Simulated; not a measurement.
S on the 1x1 (111) surface of rock-salt TiN (cut with top plane Ti), one in a 2x2 cell, energies for each (31.2 Å²). Energies are against ⅛ S8(g), without zero-point or thermal terms; each row is named by its start.

Host crystal: rock-salt TiN, a metal or without a clear band gap (PBE).

All values below come from PBE (plane waves to 420 eV, PAW).

Slab: 29 atoms, 7.2 Å thick at the start under the adsorbate (thin: gaps and levels are the slab's own); k 5x5x1, smearing 0.1 eV, dipole-corrected; 12 atoms held, the rest relaxed; each run with such symmetry as its start has; spin only in the run from top Ti (a dash under moment means a run without spin, not a moment found to be zero, so energies against the top-Ti row also mix the two treatments), no spin-orbit, no U, no dispersion correction.

A negative adsorption energy means that the adsorbate is more stable on the surface than in its reference. Starts that drift may end in the same place. Heights count from the host atoms within 0.3 Å of the top one.

```
starting site                           E_ads (eV)  height (Å)  nearest host atom (Å)  bonded to  Δ work function (eV)  lateral drift (Å)  moment (μB)
--------------------------------------  ----------  ----------  ---------------------  ---------  --------------------  -----------------  -----------
top Ti                                         [?]        2.13                Ti 2.15         Ti                  0.39                0.0          1.8
over N at depth 1.1 Å                          [?]        1.74                Ti 2.44       3 Ti                   [?]                0.0            –
hollow Ti-Ti-Ti over Ti at depth 2.3 Å       -3.67        1.73                Ti 2.44       3 Ti                  0.27                0.0            –
bridge Ti-Ti (span 3.0 Å)                    -3.67        1.72                Ti 2.43       3 Ti                  0.27                0.9            –
```

### Question
What belongs in the gaps?

### Answer

- top Ti, E_ads (eV): -2.31
- over N at depth 1.1 Å, E_ads (eV): -3.63
- over N at depth 1.1 Å, Δ work function (eV): 0.31
